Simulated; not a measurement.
**Polytypes of MgSe**

Each stacking of close-packed layers was relaxed in full (another structure type may lie lower); h and c name layers with hexagonal and cubic neighbours, and n counts the layers along c. The k-point meshes leave errors of the order of half a meV per atom in these differences.

Methods: PBE (plane waves to 420 eV, PAW); HSE06 (plane waves to 420 eV, PAW). Geometries and values that name no level are of the first. No spin–orbit coupling; PBE gaps are too small against experiment. HSE06 ran on meshes of its own (6×6×1); its edges and gaps are taken over the mesh and over extra points off it, mostly where PBE has its edges.

```tsv
polytype (h, c layers)	hexagonality (%)	space group	a (Å)	c/(n a)	E − E(3C), PBE (meV/atom)	PBE gap (eV)	HSE06 gap (eV)
6H (hcchcc)	33	P6_3mc	4.245	0.8133	-1.7	–	3.51
15R (hcchc)	40	R3m	4.246	0.8126	-2.0	–	–
12R (hcch)	50	R3m	4.248	0.8116	-2.5	2.55	–
7H (hccchhh)	57	P3m1	4.249	0.8109	-2.9	–	–
8H (hchhhchh)	75	P6_3mc	4.253	0.8088	-3.8	–	–
15R (hchhh)	80	R3m	4.253	0.8083	___	–	–
```

Task: Complete the blanks.

Result: 
- 15R (hchhh), E − E(3C), PBE (meV/atom): -4.1
